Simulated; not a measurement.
What x(As) = 0.25, 8 atoms, Pmm2 does to BP

Consider BP in the zinc blende structure (space group F-43m, No. 216; a = 4.520 Å).

The other end (x = 1) is BAs in the zinc blende structure (space group F-43m, No. 216): 13.55 Å³/atom, gap 1.08 eV.

Modification: a fraction x = 0.25 of the P sites is given to As, ordered in a cell of 8 atoms (starting symmetry Pmm2) and fully relaxed.

The values are results of PBEsol (PAW; 420 eV plane waves; without spin-orbit coupling), not measurements. Γ-centred 10×5×7 mesh, Fermi–Dirac width 0.05 eV, for the changed cell.

The volume per atom rises by 0.472 Å³ (11.54 Å³ → 12.02 Å³) and the density rises by 0.64 g/cm³ (3.01 g/cm³ → 3.65 g/cm³). The band gap drops by 0.08 eV, from 1.11 eV to 1.03 eV and the gap character (in this cell's own zone, which can be folded) comes out as indirect, Γ → Γ–Z (40 % along). The electron mass changes from 1.3 mₑ along k, 0.22 mₑ across (off the special points) to 1.2 mₑ along k, 0.22 mₑ across (off the special points) and the hole mass comes out as 0.15 mₑ along a, 2.9 mₑ along b, 0.25 mₑ along c (at Γ). The valence-band top at Γ (three highest levels, from the VBM) goes from 0.00, 0.00, 0.00 eV to 0.00, -0.05, -0.09 eV and the mixing energy is +8 meV/atom. The deviation of the volume from the linear (Vegard-type) interpolation is -0.2 % and the bowing parameter b of this ordering, from Eg = [1−x] Eg[0] + x Eg[1] − b x [1−x], amounts to 0.4 eV. The mean first-shell distances comes out as P–B 1.965 Å (end compound 1.957 Å), As–B 2.042 Å (end compound 2.065 Å).

Final structure:

```xyz
8
Lattice="3.2387 0.0000 0.0000 0.0000 6.4787 0.0000 0.0000 0.0000 4.5815" Properties=species:S:1:pos:R:3 pbc="T T T"
P      1.6193     0.0000     3.4273
P      0.0000     4.8876     1.1453
As     1.6193     3.2394     3.4434
P      0.0000     1.5911     1.1453
B      0.0000     0.0000     4.5555
B      1.6193     4.9196     2.2613
B      0.0000     3.2394     0.0868
B      1.6193     1.5592     2.2613
```

These are small ordered cells, not random alloys; other orderings at the same x differ. Masses are band curvatures over ±0.01 Å⁻¹ around the edge. Along k means along the line from Γ to the band edge. Stability against distortions was not tested. Labels are those of the standard path for the cell's own space group.
